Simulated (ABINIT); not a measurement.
Input and output of a self-consistent single point for Cu₂WSe₄ (I-42m, 7 atoms in the cell) (ABINIT).

Method: LDA (PW92), PAW (JTH v2.0 LDA PAW) (plane waves; ABINIT 10.0.3).

```yaml
crystal:
  lattice:
    - [-2.78005, 2.78005, 5.60677]
    - [2.78005, -2.78005, 5.60677]
    - [2.78005, 2.78005, -5.60677]
  atoms:
    - { symbol: Cu, position: [0.00000, 0.50000, 0.50000] }
    - { symbol: Cu, position: [0.50000, 0.00000, 0.50000] }
    - { symbol: W, position: [0.00000, 0.00000, 0.00000] }
    - { symbol: Se, position: [0.88287, 0.36733, 0.00000] }
    - { symbol: Se, position: [0.63267, 0.63267, 0.51554] }
    - { symbol: Se, position: [0.36733, 0.88287, 0.00000] }
    - { symbol: Se, position: [0.11713, 0.11713, 0.48446] }
```

Reference input (self-consistent single point, DFT, PBEsol, plane waves, PAW (JTH v2.0 PBE PAW, files made for PBE)): pseudos = [Cu.GGA_PBE-JTH.xml, W.GGA_PBE-JTH.xml, Se.GGA_PBE-JTH.xml]; ecut = 30 Ha; pawecutdg = 60 Ha; pawxcdev = 0; ixc = -116133; occopt = 3; tsmear = 0.00036749 Ha; ngkpt = 3 3 3; nshiftk = 1; shiftk = 0 0 0; potentials = JTH v2.0 PBE PAW; nband = 48. This run's input differs from it in these lines:

```diff
@@ -1,4 +1,4 @@
-# Cu2WSe4, JTH v2.0 PBE PAW
+# Cu2WSe4, JTH v2.0 LDA PAW
 pp_dirpath "./"
-pseudos "Cu.GGA_PBE-JTH.xml, W.GGA_PBE-JTH.xml, Se.GGA_PBE-JTH.xml"
+pseudos "Cu.LDA_PW-JTH.xml, W.LDA_PW-JTH.xml, Se.LDA_PW-JTH.xml"
 acell 12.9405852922 12.9405852922 12.9405852922
@@ -24,3 +24,3 @@
 pawxcdev 0
-ixc -116133
+ixc 7
 occopt 3
```

Its files differ too (potentials: JTH v2.0 PBE PAW → JTH v2.0 LDA PAW).

Log, with long lists cut:

```
--- !BeginCycle
solver: {iscf: 17, nstep: 100, nline: 4, wfoptalg: 10, }
tolerances: {tolvrs: 1.00E-10, }
...

     iter   Etot(hartree)      deltaE(h)  residm     nres2
 ETOT  1  -491.62903326034    -4.916E+02 1.949E+01 1.710E+02
 ETOT  2  -504.86703784097    -1.324E+01 8.878E-02 3.627E+02
 ETOT  3  -504.41814263932     4.489E-01 5.620E-02 1.435E+02
 ETOT  4  -504.37327724867     4.487E-02 1.576E-01 7.738E+01
 ETOT  5  -504.30914892247     6.413E-02 9.953E-03 4.595E+00
   [... 11 lines left out ...]
 ETOT 17  -504.30452133459     5.451E-11 1.080E-05 4.181E-09
 ETOT 18  -504.30452133458     9.095E-12 3.908E-06 1.725E-10
 ETOT 19  -504.30452133456     1.353E-11 3.512E-06 1.606E-10
 ETOT 20  -504.30452133459    -2.365E-11 1.301E-06 2.454E-11
 At SCF step   20       nres2   =  2.45E-11 < tolvrs=  1.00E-10 =>converged.

 Cartesian components of stress tensor (hartree/bohr^3)
  sigma(1 1)=  1.29408467E-04  sigma(3 2)=  0.00000000E+00
  sigma(2 2)=  1.29408467E-04  sigma(3 1)=  0.00000000E+00
  sigma(3 3)=  9.70531729E-05  sigma(2 1)=  0.00000000E+00

 ----iterations are completed or convergence reached----

 reduced coordinates (array xred) for    7 atoms
       0.000000000000      0.500000000000      0.500000000000
       0.500000000000      0.000000000000      0.500000000000
       0.000000000000      0.000000000000      0.000000000000
       0.882869999976      0.367330000004      0.000000000000
       0.632669999996      0.632669999996      0.515539999972
       0.367330000004      0.882869999976      0.000000000000
   [... lines left out ...]
 Fermi (or HOMO) energy (eV) =   0.98270   Average Vxc (eV)=  -9.52171
   [... lines left out ...]
'-kT*entropy'       :  1.19166272565070E-15
total_energy        : -5.04304520951004E+02
total_energy_eV     : -1.37228239019312E+04
...

-Cartesian components of stress tensor (GPa)         [Pressure= -3.4900E+00 GPa]
- sigma(1 1)=  3.80732791E+00  sigma(3 2)=  0.00000000E+00
- sigma(2 2)=  3.80732791E+00  sigma(3 1)=  0.00000000E+00
- sigma(3 3)=  2.85540245E+00  sigma(2 1)=  0.00000000E+00

 Calculation completed.
```

The run converged in 20 iterations. Against the reference run the pressure goes from -1.04 to -3.49 GPa, the largest force goes from 0.059 to 0.265 eV/Å and the gap on the mesh goes from 1.601 to 1.575 eV.

The starting cell comes from a database of computed structures (which also holds hypothetical and non-ambient phases and stackings), without a prior relaxation at this level. Spin-orbit coupling is off. With a pressure of about -3 GPa the cell is away from its equilibrium volume at this level.

Cost on one core of a shared machine: roughly 4 min.
